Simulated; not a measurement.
```xyz
40
Lattice="4.2148 0.0000 0.0000 0.0000 5.9557 0.0000 0.0000 0.0000 42.5618" Properties=species:S:1:pos:R:3 pbc="T T T"
Al     0.0000    -0.0279    -0.0219
As     2.1074     1.3657     0.0132
Al     2.1074     2.9247     1.9566
As     0.0000     4.3619     1.9355
Al     0.0000    -0.0606     3.9250
As     2.1074     1.3875     3.9348
Al     2.1074     2.9161     5.9182
As     0.0000     4.3662     5.9135
Al     0.0000    -0.0616     7.9021
As     2.1074     1.3877     7.9021
Al     2.1074     2.9161     9.8859
As     0.0000     4.3662     9.8907
Al     0.0000    -0.0606    11.8791
As     2.1074     1.3875    11.8693
Al     2.1074     2.9247    13.8475
As     0.0000     4.3619    13.8686
Al     0.0000    -0.0279    15.8260
As     2.1074     1.3657    15.7910
In     2.1074     2.9797    17.9249
As     0.0000     4.5753    17.9012
In     0.0000     0.0249    20.1683
As     2.1074     1.5928    20.1924
In     2.1074     3.0093    22.4381
As     0.0000     4.5714    22.4264
In     0.0000     0.0314    24.6776
As     2.1074     1.5925    24.6863
In     2.1074     3.0102    26.9341
As     0.0000     4.5719    26.9309
In     0.0000     0.0310    29.1830
As     2.1074     1.5928    29.1830
In     2.1074     3.0102    31.4318
As     0.0000     4.5719    31.4350
In     0.0000     0.0314    33.6883
As     2.1074     1.5925    33.6796
In     2.1074     3.0093    35.9278
As     0.0000     4.5714    35.9395
In     0.0000     0.0249    38.1976
As     2.1074     1.5928    38.1735
In     2.1074     2.9797    40.4410
As     0.0000     4.5753    40.4647
```

Method: PBE (plane waves to 420 eV, PAW). Scalar-relativistic, without spin–orbit coupling; PBE gaps are too small against experiment. Its k-point mesh 7×5×1, Fermi–Dirac width 0.01 eV.

Question: This cell holds two materials in layers. Name them, and give its gap.

Answer: A (110) superlattice of 9 layers of AlAs and 11 of InAs (both in the zinc blende type), in-plane lattice that of InP; the cell holds Al9As20In11.
```
Quantity                                                                                                                   Result
-----------------------------------------------------------------------  --------------------------------------------------------
strain of bulk AlAs held on this lattice, in plane and along the normal                           +4.05 and +3.97 %, then -1.87 %
strain of bulk InAs held on this lattice, in plane and along the normal                           -3.66 and -3.74 %, then +2.90 %
PBE gap of the superlattice over the mesh and listed points off it       under 0.05 eV, a closing that PBE's small gaps can cause
```
